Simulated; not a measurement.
Data:

```yaml
crystal:
  lattice:
    - [0.00000, 3.46546, 2.84208]
    - [3.46546, 0.00000, 2.84208]
    - [3.46546, 3.46546, 0.00000]
  atoms:
    - { symbol: Cd, position: [0.00000, 0.00000, 0.00000] }
    - { symbol: Te, position: [0.25000, 0.25000, 0.25000] }
```

Calculation: r2SCAN with spin-orbit coupling, rigid bands (plane waves, PAW). Condition of this run: uniaxial stress zz = 2 GPa (compression positive) (the target of the relaxation). How the cell was made: cell and atoms relaxed with r2SCAN, then loaded as said.

Question: What conductivity effective mass do dilute electrons have at 300 K?

Answer: 0.093 (x), 0.093 (y), 0.088 (z) mₑ.

Question: Predict the hole conductivity mass (n e² τ/σ) at 300 K, by direction if it differs.

Answer: 0.55 (x), 0.55 (y), 0.172 (z) mₑ.

Question: And the band gap?

Answer: 0.73 eV at this level; semilocal functionals usually fall short of the measured gap.

Rigid bands, one relaxation time for all states, no polarons.
